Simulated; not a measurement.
Take paraelectric LiNbO₃ (space group R-3c, No. 167; a = 5.1847 Å, c = 13.6890 Å (hexagonal axes)) as the base. This is the high-temperature phase, kept in its symmetry here; at room temperature LiNbO₃ is ferroelectric (R3c).

All numbers come from r2SCAN/PAW, scalar-relativistic without spin-orbit coupling.

Before the change:

| Item | Value |
|---|---|
| Lattice parameter a | 5.185 Å |
| Valley order | F (1/2, 0, 1/2) 2.97 eV; Γ 3.02 eV |

Modification: hydrostatic tension (pressure −1 GPa).

### Question
How does this affect the lattice parameter a?

### Answer
The lattice parameter a goes up by 0.0116 Å (5.185 Å → 5.196 Å).

### Question
Estimate the effect on the valley order.

### Answer
The valley order (the lowest conduction-band minima on the path, energy above the VBM, named in the base's zone) goes from F (1/2, 0, 1/2) 2.97 eV; Γ 3.02 eV to F (1/2, 0, 1/2) 2.95 eV; Γ 3.00 eV.

The levels and masses belong to the bands next to the band gap. Load acts through the strain it causes; cell and atoms are relaxed under it. Stability against distortions was not tested.
